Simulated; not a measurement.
Several settings converged on Ge (P6_3/mmc, 4 atoms in the cell)

```
Ge
1.0
    3.97760     0.00000     0.00000
   -1.98880     3.44470     0.00000
    0.00000     0.00000     6.56638
Ge
4
Direct
  0.66667   0.33333   0.06290
  0.33333   0.66667   0.93710
  0.33333   0.66667   0.56290
  0.66667   0.33333   0.43710
```

Base method: LDA (PW92), PAW files made with PBE (plane waves).

Base settings: basis.ecutwfc = 30.9 Ry; kpoints.mp_grid.grid = 10 10 5; hamiltonian.xc = lda; hamiltonian.pseudopotentials = {kind: paw} (the program's default PAW files); scf.occupations.method = fermi_dirac; scf.occupations.width = 0.0073 Ry.

Core times come from one kind of shared machine, to one figure; runs under 30 s give none.

**Zone-centre phonons against the cutoff**

In this ladder: phonons.method = dfpt.

The mesh stays at the base's, so the ladder's end is converged at best in this setting alone.

Frequencies are those of the unrelaxed cell, without the LO-TO term of polar crystals.

Only quantities that move along the ladder and can be compared are tabulated.

```tsv
basis.ecutwfc	highest zone-centre frequency (cm⁻¹)	lowest optical frequency (cm⁻¹)	core time / last (rough)
15.4 Ry	273.9	55.4	0.2
18.4 Ry	297.2	49.1	0.3
21.7 Ry	286.3	53.8	0.3
26.1 Ry	285.3	53.5	0.3
30.9 Ry	285.5	53.8	0.3
37.1 Ry	285.6	53.8	0.5
46.3 Ry	285.6	53.8	1
```

Coarsest basis.ecutwfc that holds the highest zone-centre frequency within 10 cm⁻¹ of the last step, with all finer ones: 21.7 Ry, at about 0.3 of the last step's time; the step before is off by 12 cm⁻¹.

Coarsest basis.ecutwfc that holds the lowest optical frequency within 2 cm⁻¹ of the last step, with all finer ones: 21.7 Ry, at about 0.3 of the last step's time; the step before is off by 4.7 cm⁻¹.

**The force threshold of a relaxation**

On Ge (P3m1, 4 atoms in the cell): one atom moved by 0.15 angstrom.

In this ladder: relax = atoms.

The mesh stays at the base's, so the ladder's end is converged at best in this setting alone.

Only quantities that move along the ladder and can be compared are tabulated.

```csv
relax.f_tol,largest force left (eV/Å),relaxation steps
0.2 eV/Å,0.0283,3
0.1 eV/Å,0.0285,4
0.05 eV/Å,0.0286,4
0.03 eV/Å,0.0286,4
0.02 eV/Å,0.0030,4
0.01 eV/Å,0.0030,4
0.005 eV/Å,0.0031,5
0.002 eV/Å,0.0001,5
0.001 eV/Å,0.0001,5
```

Coarsest relax.f_tol that holds the largest force left within 0.005 eV/Å of the last step, with all finer ones: 0.02 eV/Å; the step before is off by 0.029 eV/Å.

On the base run: the starting cell comes from a database of computed structures (which also holds hypothetical and non-ambient phases and stackings), without a prior relaxation at this level. Its lattice was rescaled by up to half a per cent.

Keys are those of the program.
